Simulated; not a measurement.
```
CELL_PARAMETERS angstrom
      4.21475     0.00000     0.00000
      0.00000     5.95575     0.00000
      0.00000     0.00000     8.61113
ATOMIC_POSITIONS crystal
  Al 0.00000 0.96553 0.98770
  Sb 0.50000 0.22639 0.00981
  Al 0.50000 0.46553 0.27228
  Sb 0.00000 0.72639 0.25017
  Cd 0.00000 0.02557 0.49664
  S  0.50000 0.28251 0.50776
  Cd 0.50000 0.52557 0.76334
  S  0.00000 0.78251 0.75222
```

Method: PBE (plane waves to 420 eV, PAW). Scalar-relativistic, without spin–orbit coupling; with elements this heavy it can move edges by tenths of an eV. Its k-point mesh 6×4×3, Fermi–Dirac width 0.01 eV.

**Question.** This cell holds two materials in layers. Name them, and give its gap.

**Answer.** A (110) superlattice of 2 layers of AlSb and 2 of CdS (both in the zinc blende type), in-plane lattice that of InP; the cell holds Al2Sb2Cd2S2 (CdS held in this type, which need not be the stable form).
```
Quantity                                                                                          Result
-----------------------------------------------------------------------  -------------------------------
strain of bulk AlSb held on this lattice, in plane and along the normal  -4.25 and -4.33 %, then +3.09 %
strain of bulk CdS held on this lattice, in plane and along the normal   +0.59 and +0.51 %, then -0.48 %
PBE gap of the superlattice over the mesh and listed points off it                               0.48 eV
```
